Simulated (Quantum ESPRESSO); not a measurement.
Input and output of a zone-centre phonon calculation for K2Se (Fm-3m, 3 atoms in the cell) (Quantum ESPRESSO).

Method of the run: LDA (PZ), GBRV 1.5 ultrasoft (LDA) pseudopotentials (plane waves; Quantum ESPRESSO).

```yaml
crystal:
  lattice:
    - [0.00000, 3.85514, 3.85514]
    - [3.85514, 0.00000, 3.85514]
    - [3.85514, 3.85514, 0.00000]
  atoms:
    - { symbol: K, position: [0.25000, 0.25000, 0.25000] }
    - { symbol: K, position: [0.75000, 0.75000, 0.75000] }
    - { symbol: Se, position: [0.00000, 0.00000, 0.00000] }
```

Reference input (self-consistent single point, DFT, LDA (PZ), plane waves, GBRV 1.5 ultrasoft (LDA) pseudopotentials): ecutwfc = 40 Ry; ecutrho = 200 Ry; occupations = smearing; smearing = fermi-dirac; degauss = 0.000734986 Ry; potentials = {K: k_lda_v1.4.uspp.F.UPF, Se: se_lda_v1.uspp.F.UPF}; K_POINTS = automatic 3 3 3 0 0 0; conv_thr = 1e-09 Ry; mixing_beta = 0.5. This run's input differs from it in these lines:

```diff
@@ -14,8 +14,7 @@
  ecutrho = 200
- occupations = 'smearing'
- smearing = 'fermi-dirac'
- degauss = 0.000734986
+ occupations = 'fixed'
+ nbnd = 20
 /
 &ELECTRONS
- conv_thr = 1.0d-9
+ conv_thr = 7.3e-05
  mixing_beta = 0.5
```

Step 2 (ph.x):

```fortran
phonons at the zone centre
&INPUTPH
 prefix = 'run'
 outdir = './tmp/'
 tr2_ph = 1.0d-14
 fildyn = 'dyn.G'
 epsil = .true.
/
0.0 0.0 0.0
```

Step 3 (dynmat.x):

```fortran
&INPUT
 fildyn = 'dyn.G'
 asr = 'simple'
/
```

The program printed (abridged):

Output of step 1:

```
     Self-consistent Calculation

     iteration #  1     ecut=    40.00 Ry     beta= 0.50

     total energy              =    -157.21674068 Ry
     estimated scf accuracy    <       0.46192071 Ry

     iteration #  2     ecut=    40.00 Ry     beta= 0.50

     total energy              =    -157.34367523 Ry
     estimated scf accuracy    <       0.05412115 Ry

     iteration #  3     ecut=    40.00 Ry     beta= 0.50

     total energy              =    -157.35642394 Ry
     estimated scf accuracy    <       0.00391055 Ry

     iteration #  4     ecut=    40.00 Ry     beta= 0.50

     total energy              =    -157.35724774 Ry
     estimated scf accuracy    <       0.00044013 Ry

     iteration #  5     ecut=    40.00 Ry     beta= 0.50
     c_bands:  1 eigenvalues not converged
     End of self-consistent calculation

     highest occupied, lowest unoccupied level (ev):     1.9784    3.8320

!    total energy              =    -157.35729690 Ry
     estimated scf accuracy    <       0.00005708 Ry

     convergence has been achieved in   5 iterations

     Forces acting on atoms (cartesian axes, Ry/au):

     atom    1 type  1   force =     0.00000000    0.00000000    0.00000000
   [... zero for the other atoms too ...]

     Total force =     0.000000     Total SCF correction =     0.000000

          total   stress  (Ry/bohr**3)                   (kbar)     P=      -27.92
  -0.00018979   0.00000000   0.00000000          -27.92        0.00        0.00
   0.00000000  -0.00018979   0.00000000            0.00      -27.92        0.00
   0.00000000   0.00000000  -0.00018979            0.00        0.00      -27.92

   JOB DONE.
```

Output of step 2:

```
     Reading xml data from directory:

     ./tmp/run.save/

     G-vector sticks info
     --------------------
     sticks:   dense  smooth     PW     G-vecs:    dense   smooth      PW
     Sum        1483    1159    337                36853    26469    3943

     Reading collected, re-writing distributed wavefunctions in ./tmp/

     Number and degeneracy of irreps per q-point
       N         xq(1)         xq(2)         xq(3)   N irreps
       1   0.000000000   0.000000000   0.000000000       3
        3   3   3

     Calculation of q =    0.0000000   0.0000000   0.0000000

     phonons at the zone centre

     bravais-lattice index     =            0
     lattice parameter (alat)  =      10.3028  a.u.
     unit-cell volume          =     773.2953 (a.u.)^3
   [... lines left out ...]
                                                       1.300   1.300

     Mode symmetry, O_h (m-3m)  point group:

     Electric field:
     Dielectric constant
     Born effective charges as d Force / d E

     Atomic displacements:
     There are    3 irreducible representations

     Representation     1      3 modes -  To be done

     Representation     2      3 modes -  To be done

     Representation     3      3 modes -  To be done

     Alpha used in Ewald sum =   1.9000
     Electric Fields Calculation

      iter #   1   av.it.:   8.6
      thresh= 1.000E-02 alpha_mix =  0.700 |ddv_scf|^2 =  2.670E-07

      iter #   2   av.it.:  18.5
      thresh= 5.168E-05 alpha_mix =  0.700 |ddv_scf|^2 =  3.536E-08

   [... 3 blocks of this kind left out ...]

      iter #   6   av.it.:  18.8
      thresh= 1.038E-07 alpha_mix =  0.700 |ddv_scf|^2 =  1.557E-15

     End of electric fields calculation
          Dielectric constant in cartesian axis

          (       3.873063478      -0.000000000      -0.000000000 )
          (       0.000000000       3.873063478      -0.000000000 )
          (       0.000000000      -0.000000000       3.873063478 )

          Effective charges (d Force / dE) in cartesian axis without acoustic sum rule applied (asr)

           atom    1  K     Mean Z*:        0.92210
      Ex  (        0.92210       -0.00000        0.00000 )
      Ey  (        0.00000        0.92210       -0.00000 )
      Ez  (        0.00000       -0.00000        0.92210 )
           atom    2  K     Mean Z*:        0.92210
      Ex  (        0.92210       -0.00000        0.00000 )
      Ey  (       -0.00000        0.92210        0.00000 )
      Ez  (        0.00000       -0.00000        0.92210 )
           atom    3  Se    Mean Z*:       -2.02656
   [... lines left out ...]
     freq (    7) =       2.720536 [THz] =      90.747305 [cm-1]
     freq (    8) =       2.720536 [THz] =      90.747305 [cm-1]
     freq (    9) =       2.720536 [THz] =      90.747305 [cm-1]
 **************************************************************************

     Mode symmetry, O_h (m-3m)  point group:

     freq (   1-   3) =        -64.1  [cm-1]   --> T_1u G_15  G_4- I
     freq (   4-   6) =         87.2  [cm-1]   --> T_1u G_15  G_4- I
     freq (   7-   9) =         90.7  [cm-1]   --> T_2g G_25' G_5+ R
   JOB DONE.
```

Output of step 3:

```
     diagonalizing the dynamical matrix ...

 q =      0.00000000     0.00000000     0.00000000
 **************************************************************************
     freq (    1) =      -0.000000 [THz] =      -0.000002 [cm-1]
 ( -0.266131   0.000000    -0.512355   0.000000     0.000000   0.000000   )
 ( -0.266131   0.000000    -0.512355   0.000000    -0.000000   0.000000   )
 ( -0.266131   0.000000    -0.512355   0.000000     0.000000   0.000000   )
     freq (    2) =      -0.000000 [THz] =      -0.000001 [cm-1]
 (  0.000000   0.000000     0.000000   0.000000    -0.577350   0.000000   )
 (  0.000000   0.000000     0.000000   0.000000    -0.577350   0.000000   )
 (  0.000000   0.000000     0.000000   0.000000    -0.577350   0.000000   )
     freq (    3) =       0.000000 [THz] =       0.000000 [cm-1]
 ( -0.512355   0.000000     0.266131  -0.000000    -0.000000   0.000000   )
 ( -0.512355   0.000000     0.266131  -0.000000    -0.000000   0.000000   )
 ( -0.512355   0.000000     0.266131  -0.000000     0.000000   0.000000   )
     Polarizability (A^3 units)
     multiply by 0.510807 for Clausius-Mossotti correction
        26.198965    0.000000    0.000000
        -0.000000   26.198965   -0.000000
        -0.000000   -0.000000   26.198965

     IR activities are in (D/A)^2/amu units

# mode   [cm-1]    [THz]      IR
    1     -0.00   -0.0000    0.0000
    2     -0.00   -0.0000    0.0000
    3      0.00    0.0000    0.0000
   [... 6 lines left out ...]

   JOB DONE.
```

The run met its loose threshold of 7.3e-05 Ry in 5 iterations, so its results are not tightly converged: the reference input, at 1e-09 Ry, gives a pressure of -2.40 GPa. The frequencies and Born charges in the summary have the acoustic sum rule imposed. Without it the acoustic modes lie at -64 cm⁻¹ and the optical ones at 87 and 91 cm⁻¹, so the optical frequencies below are only rough.

Summary of the result:
```
Quantity                                                                                                                 Result
----------------------------------------------------------------------------------------  -------------------------------------
Free energy E − TS                                                                                                -2140.9551 eV
Top of the valence band (on the code's own zero)                                                                        1.98 eV
Gap on the k-point mesh                                                                                                 1.85 eV
Pressure                                                                                                              -2.79 GPa
Zone-centre frequencies (cm⁻¹; negative means imaginary)                                  0, 0, 0, 108, 108, 108, 112, 112, 112
ε∞ at this k-point mesh, which may be far from converged in small-gap cells (xx, yy, zz)                       3.87, 3.87, 3.87
Born charges at this mesh (mean of the diagonal, e)                                                    K 0.98, K 0.98, Se -1.97
```

The starting cell comes from a database of computed structures (which also holds hypothetical and non-ambient phases and stackings), without a prior relaxation at this level. Its lattice was rescaled by up to half a per cent. The frequencies listed for the zone centre hold no LO-TO term.
